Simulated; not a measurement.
Sn, response to strain

Base system: Sn in the diamond structure (space group Fd-3m, No. 227; relaxed with 0.1 eV smearing).

```
Sn
1.0
    0.00000     3.32808     3.32808
    3.32808     0.00000     3.32808
    3.32808     3.32808     0.00000
Sn
2
Direct
  0.00000   0.00000   0.00000
  0.25000   0.25000   0.25000
```

Cartesian axes are those of the cell as printed.

Strains are applied to the cell and any free atomic positions relax; under biaxial strain the out-of-plane vector relaxes too.

Method: PBE, PAW, 420 eV (without spin-orbit coupling).

Notes on the quantities. energy relative to the base: free energy F.

| biaxial strain, plane normal [111], relaxed out of plane (%) | energy relative to the base (meV/atom) |
|---|---|
| -2.5 | 11.8 |
| -2.08 | 8.1 |
| -1.67 | ? |
| -1.25 | 2.9 |
| -0.83 | 1.2 |
| -0.42 | 0.3 |
| 0 | 0.0 |

Task: Fit ΔE = Aε² + Bε³ (ε in %) to the rows shown and predict the withheld row.

Result: Least squares on the printed values gives A = 1.78 and B = -0.042 meV/atom (largest residual 0.1 meV/atom); this predicts 5.2 meV/atom, and the run gives 5.2 meV/atom, in agreement.

No phonon test of stability was made.
